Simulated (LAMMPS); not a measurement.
System: a free-standing disordered film of Si, 1800 atoms, cooled from the melt to 1940 K. This is well below the melting point of this potential, so the film is a deeply supercooled, sluggish melt, not an equilibrium liquid.

Level of theory: classical MD, pair style tersoff, file SiC_1994.tersoff, run in LAMMPS.

| z (Å) | number density (Å⁻³) |
|---|---|
| -27.37 | 0.0000 |
| -26.37 | 0.0003 |
| -25.36 | 0.0105 |
| -24.36 | 0.0390 |
| -23.36 | 0.0581 |
| -22.35 | 0.0413 |
| -21.35 | 0.0464 |
| -20.34 | 0.0542 |
| -19.34 | 0.0437 |
| -18.33 | 0.0468 |
| -17.33 | 0.0494 |
| -16.32 | 0.0508 |
| -15.32 | 0.0469 |
| -14.31 | 0.0472 |
| -13.31 | 0.0474 |
| -12.31 | 0.0509 |
| -11.30 | 0.0445 |
| -10.30 | 0.0506 |
| -9.290 | 0.0519 |
| -8.290 | 0.0450 |
| -7.280 | 0.0454 |
| -6.280 | 0.0503 |
| -5.270 | 0.0508 |
| -4.270 | 0.0441 |
| -3.260 | 0.0531 |
| -2.260 | 0.0438 |
| -1.260 | 0.0461 |
| -0.2500 | 0.0510 |
| 0.7500 | 0.0461 |
| 1.760 | 0.0474 |
| 2.760 | 0.0519 |
| 3.770 | 0.0482 |
| 4.770 | 0.0432 |
| 5.780 | 0.0531 |
| 6.780 | 0.0470 |
| 7.790 | 0.0456 |
| 8.790 | 0.0501 |
| 9.790 | 0.0474 |
| 10.80 | 0.0463 |
| 11.80 | 0.0518 |
| 12.81 | 0.0474 |
| 13.81 | 0.0482 |
| 14.82 | 0.0489 |
| 15.82 | 0.0490 |
| 16.83 | 0.0408 |
| 17.83 | 0.0504 |
| 18.84 | 0.0495 |
| 19.84 | 0.0490 |
| 20.84 | 0.0461 |
| 21.85 | 0.0486 |
| 22.85 | 0.0529 |
| 23.86 | 0.0398 |
| 24.86 | 0.0108 |
| 25.87 | 0.0008 |
| 26.87 | 0.0000 |

Main features:
- number density in the middle: 0.0481 Å⁻³
- the ripples inside the film are disorder of this one sample that 100 ps did not average out, not layering of a liquid
